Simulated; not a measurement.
Levels about the gap of amorphous Al$_{32}$O$_{48}$ (80 atoms in a cell of 934 Å³, 2.90 g/cm³; zone centre alone, so wide bands show as single levels with stretches between that a denser mesh fills), at the geometry that PBE relaxed, where it gives 0.0 GPa on a denser mesh. The participation number counts the atoms over which a state spreads; weights are charges in smoothed Voronoi cells. The levels come from a single point, so bond lengths are those of that geometry. Method of the levels: PBE, scalar-relativistic without spin-orbit coupling. Sampling: the zone centre alone; Fermi-Dirac width 0.02 eV; no spin polarisation. At PBE the levels at the filled edge of the gap are localised (band-tail or defect states), and the nearest spread-out levels lie 4.0 eV apart at the zone centre.

A CHGNet melt-quench gave the starting glass, which DFT then relaxed. O atoms were pushed apart under 1.9 Å during the dynamics, to hinder bonds among them. It is a model cell: composition and starting density were chosen by hand, and all elements were melted together. No dispersion term was used. Its density started from a set value of 2.86 and ended at 2.90 g/cm³. The simulated quench (nominally 1100 K/ps over its main leg) is rapid and tends to freeze in more defects than a deposited or slowly cooled glass has. A cell of this size samples the disorder only roughly. The volume was free in the relaxation, at fixed shape. Stress components on the final sampling reach 2.2 GPa.

```
E - E(highest filled), eV  filling  participation number        largest on  weight O  weight Al
-------------------------  -------  --------------------  ----------------  --------  ---------
-0.47                       filled                  12.9   O, 4 neighbours      0.94       0.06
-0.46                       filled                   6.9   O, 2 neighbours      0.94       0.06
-0.40                       filled                  15.1   O, 3 neighbours      0.95       0.05
-0.33                       filled                  10.9   O, 3 neighbours      0.96       0.04
-0.27                       filled                   8.1   O, 3 neighbours      0.95       0.05
-0.12                       filled                   3.7   O, 2 neighbours      0.95       0.05
0.00                        filled                   3.3   O, 2 neighbours      0.95       0.05
3.50                         empty                  57.1  Al, 4 neighbours      0.58       0.42
5.21                         empty                  20.3  Al, 4 neighbours      0.54       0.46
5.37                         empty                  17.8  Al, 4 neighbours      0.54       0.46
5.60                         empty                  38.1  Al, 5 neighbours      0.63       0.37
5.92                         empty                  33.5  Al, 4 neighbours      0.59       0.41
5.94                         empty                  38.1  Al, 4 neighbours      0.62       0.38
```

Most localised among these is the filled level at +0.00 eV, on a O atom, which has 2 neighbours (Al 1.71 Å, Al 1.76 Å).
